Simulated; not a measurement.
Take HfO2 (space group P4_2/nmc, No. 137; a = 3.577 Å, c = 5.203 Å) as the base.

The other end (x = 1) is ZrO2 (space group P4_2/nmc, No. 137): 11.30 Å³/atom, gap 4.60 eV; this end may not be an ambient phase.

The values are results of r2SCAN (PAW, spin-orbit coupling left out), not measurements.

For the base:

| Item | Result |
|---|---|
| Shortest interatomic distance | 2.059 Å |

The change: a fraction x = 0.75 of the Hf sites is given to Zr, ordered in a cell of 12 atoms (starting symmetry Amm2) and fully relaxed.

Tabulated Pauling electronegativity and covalent radius: Hf 1.30, 1.75 Å; Zr 1.33, 1.75 Å.

Starting cell:

```
CELL_PARAMETERS angstrom
     -3.59343     0.00000     0.00000
      0.00000    -3.59343    -5.22685
      0.00000    -3.59343     5.22685
ATOMIC_POSITIONS crystal
  Zr 0.00000 0.00000 0.00000
  Zr 0.00000 0.50000 0.50000
  Zr 0.50000 0.50000 0.00000
  Hf 0.50000 0.00000 0.50000
  O  0.00000 0.65192 0.84808
  O  0.00000 0.15192 0.34808
  O  0.00000 0.40192 0.09808
  O  0.00000 0.90192 0.59808
  O  0.50000 0.84808 0.15192
  O  0.50000 0.34808 0.65192
  O  0.50000 0.59808 0.40192
  O  0.50000 0.09808 0.90192
```

Q: Predict the new gap character.

A: The gap character (in this cell's own zone, which can be folded) amounts to indirect, Y → Γ.

Q: Predict the new shortest interatomic distance.

A: The shortest interatomic distance grows by 0.003 Å to 2.062 Å.

Each cell is one ordered arrangement of few atoms, which overstates ordering effects compared with a random alloy. With Hf present, leaving out spin-orbit coupling can change the band edges. Whether these cells are dynamically stable was not tested. This is not the structure that HfO2 has at room temperature and ambient pressure. This is not the structure that ZrO2 has at room temperature and ambient pressure. k-point labels follow each cell's own Brillouin zone.
